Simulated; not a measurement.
Take Pt in the fcc (Cu type) structure (space group Fm-3m, No. 225; a = 3.895 Å; relaxed with 0.1 eV smearing) as the base. Axes: x, y, z lie along the cube axes.

All numbers come from LDA (plane waves to 420 eV, PAW, without spin-orbit coupling).

Strains are applied to the cell and any free atomic positions relax.

One change was made to it. Results:

The energy increases by 6.8 meV/atom; the shortest interatomic distance falls by 0.055 Å (2.754 Å → 2.699 Å).

### Question
Which change produced these results?
A. tensor shear ε_xy = +1.14 %
B. tensor shear ε_xy = +2.00 %
C. tensor shear ε_xy = +0.29 %
D. tensor shear ε_xy = +0.86 %
E. tensor shear ε_xy = +1.43 %

### Answer
B, tensor shear ε_xy = +2.00 %. For comparison, the energy relative to the base in the other runs: tensor shear ε_xy = +0.29 % gives +0.1 meV/atom; tensor shear ε_xy = +1.14 % gives +2.2 meV/atom; tensor shear ε_xy = +1.43 % gives +3.5 meV/atom; tensor shear ε_xy = +0.86 % gives +1.2 meV/atom.

No phonon test of stability was made. The final runs are not spin-polarised.

The program is a quantum-chemistry and plane-wave code.
